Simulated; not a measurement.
**Response to strain in Au**

The parent structure is Au in the fcc (Cu type) structure (space group Fm-3m, No. 225).

```yaml
crystal:
  lattice:
    - [0.00000, 2.06204, 2.06204]
    - [2.06204, 0.00000, 2.06204]
    - [2.06204, 2.06204, 0.00000]
  atoms:
    - { symbol: Au, position: [0.00000, 0.00000, 0.00000] }
```

Cartesian axes are those of the cell as printed.

Strains are applied to the cell and any free atomic positions relax; under biaxial strain the out-of-plane vector relaxes too.

Level of theory: r2SCAN/PAW, scalar-relativistic without spin-orbit coupling.

Notes on the quantities. energy relative to the base: free energy F; pressure: mean of the normal stresses, compression positive.

```tsv
variant	energy relative to the base	space group	pressure	shortest interatomic distance
base	0 meV/atom	Fm-3m (No. 225)	0.0 GPa	291.6 pm
biaxial strain −3.42 %, plane normal [001], relaxed out of plane	+11 meV/atom	I4/mmm (No. 139)	2.4 GPa	(withheld)
biaxial strain −1.01 %, plane normal [001], relaxed out of plane	+0.3 meV/atom	I4/mmm (No. 139)	0.4 GPa	288.7 pm
biaxial strain −1.24 %, plane normal [111], relaxed out of plane	+0.8 meV/atom	R-3m (No. 166)	0.8 GPa	288.0 pm
biaxial strain +0.37 %, plane normal [111], relaxed out of plane	-0.1 meV/atom	R-3m (No. 166)	0.1 GPa	290.5 pm
biaxial strain +0.53 %, plane normal [111], relaxed out of plane	-0.1 meV/atom	R-3m (No. 166)	0.0 GPa	290.1 pm
biaxial strain +0.91 %, plane normal [111], relaxed out of plane	0.0 meV/atom	R-3m (No. 166)	-0.2 GPa	289.5 pm
uniaxial strain ε_yy = +2.35 %	+4.3 meV/atom	I4/mmm (No. 139)	(withheld)	291.6 pm
uniaxial strain ε_yy = +3.42 %	(withheld)	I4/mmm (No. 139)	-4.6 GPa	291.6 pm
uniaxial strain ε_zz = −1.35 %	+1.5 meV/atom	I4/mmm (No. 139)	2.2 GPa	289.7 pm
```

**Question.** What belongs in the blanks?

**Answer.** 
- biaxial strain −3.42 %, plane normal [001], relaxed out of plane, shortest interatomic distance: 281.6 pm
- uniaxial strain ε_yy = +2.35 %, pressure: -3.3 GPa
- uniaxial strain ε_yy = +3.42 %, energy relative to the base: +9.2 meV/atom

Without a gap, meshes like the base's 19×19×19 leave anisotropic stresses uncertain by as much as the smaller stresses here, and small strain energies and relaxed out-of-plane spacings with them. The zero or slightly negative energies and the zero or positive pressures under tensile strain in the (111) plane are artefacts of this kind, not a sign that gold strains at no cost or is more stable when strained. The energy and pressure under compression in that plane are no more reliable. Whether these cells are dynamically stable was not tested.
